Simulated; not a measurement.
The slab is alpha-Al2O3(0001), fully hydroxylated, (sqrt3 x sqrt3)R30 cell, 3 oxygen layers, lowest OH layer fixed; cell 8.3 x 8.3 Å at 120°; about 4 Å thick over the host's atoms, 18 atoms held. Level of theory: PBE-D3(BJ) (plane waves to 420 eV, PAW). k mesh 1 x 1 x 1. The slab states were run without spin polarisation. No spin-orbit coupling. No Hubbard U. A thicker slab, a larger cell or a denser mesh can move such energies by a tenth of an eV or more. Energies are static: no zero-point or thermal part. Each state was relaxed from one prepared geometry.

End state of this step: the surface fragment of WCl6 exchanges a second ligand with a neighbouring O-H group. In this relaxed state that group's oxygen, O(3), has left the alumina and is bound to W as a terminal oxo, across the cell's periodic edge. Atoms near the product:

```
atom     x (Å)   y (Å)   z (Å)
------  ------  ------  ------
O(0)     0.931   1.115   6.226
O(3)     2.971  -0.550   8.024
O(5)    -1.537   0.126   6.178
O(8)     0.690  -1.386   6.190
H(48)    0.593   1.660   6.975
H(49)    0.188   0.616   9.174
H(53)   -1.450   0.108   7.147
H(54)   -1.726  -2.970   6.981
H(56)    0.608  -1.186   7.147
W(a0)   -2.633   3.043   8.430
Cl(a1)   0.243  -0.722   9.315
Cl(a2)  -2.913   3.098  10.740
Cl(a4)  -0.059   2.494   8.734
Cl(a5)  -1.704   5.165   8.848
Cl(a6)  -2.909   0.779   8.739
```

### Question
What energy does it take to move HCl into the gas, one a cell, with the surface relaxed behind it, and what are its closest contacts before it leaves?

### Answer
0.51 eV. Its closest contacts to the rest of the cell: H(49)...Cl(a4) 1.94 Å, Cl(a1)...H(56) 2.25 Å, H(49)...H(48) 2.47 Å.
